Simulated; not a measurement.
Au: strain along the normal

Au (fcc, Fm-3m, 17.970 Å³/atom and stress up to 0.01 GPa in the relaxed cell) under an equal strain ε in the (001) plane with the normal axis free, as in a coherent film. PBE in a plane-wave DFT program (PAW, default set), 420 eV, 27×27×27 Γ-centred mesh, Fermi-Dirac smearing 0.10 eV. Against the start cell, which lies near the measured one, the relaxed cell differs by 5.8 % in volume; the values below rest on it.

Here s stands for strain and y for normal strain.

```csv
strain (%),normal strain (%)
-3.00,?
-1.50,2.63
-1.00,1.77
-0.50,0.90
0.00,0.00
0.50,-0.88
1.00,-1.77
1.50,-2.63
```

Q: Fit y against s with a straight line, and predict the withheld value at s = -3.00.

A: Means: s 0, y 0.003. About the means, the sum of products is -12.320 and the sum of squares of s is 7.0000; the slope is their ratio. Least squares gives y = 0.003 - 1.7600·s. Residuals (row less fit): -0.013, 0.007, 0.017, -0.003, -0.003, -0.013, 0.007; standard error 0.012 (degrees of freedom: 5). The slope, about -1.8, is the elastic response of the normal axis, −2C12/C11 for this plane. At the withheld row, y = 0.003 - 1.7600 × (-3.0) = 5.283%. The calculation gives 5.13%, 0.153% below the prediction (2.0 % of the range of y in the table). The row lies outside the fitted rows, so this is an extrapolation. From the scatter of the fitted rows alone, a prediction at this place has a standard error of 0.019%, so the miss is 8.1 times that.

A polynomial of degree 2 through the 12 other runs of the series gives 5.20 there. In a metal these values are sensitive to mesh and smearing; energies are taken to zero smearing, stresses follow the free energy. Spin-orbit coupling is left out, which can shift these values for the heavy elements here. Rows are the converged runs of the series near zero and its far end, less any whose ions stayed unrelaxed beside relaxed ones; series whose fitted rows scatter by over a few per cent of the range, as at a crossing or softening among them, aren't shown in this form. Most that stay on the fit to the last digits aren't either.
